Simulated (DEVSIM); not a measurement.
Structure: Pt/Ta2O5/n-Ge capacitor, at 300 K.

```
layer (left to right)  material  thickness (nm)  Nd (cm⁻³)
---------------------  --------  --------------  ---------
1                         Ta2O5            2.10          -
2                            Ge            2400     6.2e16
```

Metal gate on the left, work function 5.6 eV. Fixed charge at the semiconductor interface 1.5e10 cm⁻² (in units of +e); no interface traps.

This is a model device: material constants are rounded textbook-type values typed into the input, and sizes, dopings and lifetimes were drawn at random. Values at 300 K.

```
parameter      Ta2O5       Ge
-------------  -----  -------
gap (eV)         4.4    0.664
affinity (eV)    3.3        4
permittivity      24       16
Nc (cm⁻³)          -  1.04e19
Nv (cm⁻³)          -     6e18
```

Model (solved in DEVSIM): 1D Poisson equation in equilibrium, Boltzmann statistics, complete ionisation; no quantum confinement or tunnelling. Metal contacts follow the ideal Schottky-Mott rule: no Fermi-level pinning, no interface dipoles.

The Ta2O5 thickness was swept, all else fixed.

| Ta2O5 thickness (μm) | capacitance of the dielectric stack (μF/cm²) |
|---|---|
| 0.00084 | 25.3 |
| 0.0012 | 17.7 |
| 0.0015 | 14.2 |
| 0.0018 | 11.8 |
| 0.0021 | 10.1 |
| 0.0025 | 8.50 |

From the first row to the last the capacitance of the dielectric stack goes from 25.3 to 8.50.
